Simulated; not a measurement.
# OsSi (space group P2_13, No. 198)

```
CELL_PARAMETERS angstrom
      4.78913     0.00000     0.00000
      0.00000     4.78913     0.00000
      0.00000     0.00000     4.78913
ATOMIC_POSITIONS crystal
  Si 0.16441 0.33559 0.66441
  Si 0.33559 0.66441 0.16441
  Si 0.66441 0.16441 0.33559
  Si 0.83559 0.83559 0.83559
  Os 0.87678 0.62322 0.37678
  Os 0.62322 0.37678 0.87678
  Os 0.37678 0.87678 0.62322
  Os 0.12322 0.12322 0.12322
```

Computed with PBE, scalar-relativistic without spin-orbit coupling. Γ-centred 7×7×7 mesh, Fermi–Dirac width 0.05 eV.

* **Volume per atom**: 13.73 Å³
* **Density**: 13.20 g/cm³
* **Band gap**: 0.50 eV (uncertain: the edges found on the path are not clean extrema)
* **Total energy**: -6010.527 eV/atom (σ→0; compares only within this code and set-up)

Spin-orbit coupling, missing from the scalar runs, can matter with Os. Stability against distortions was not tested.
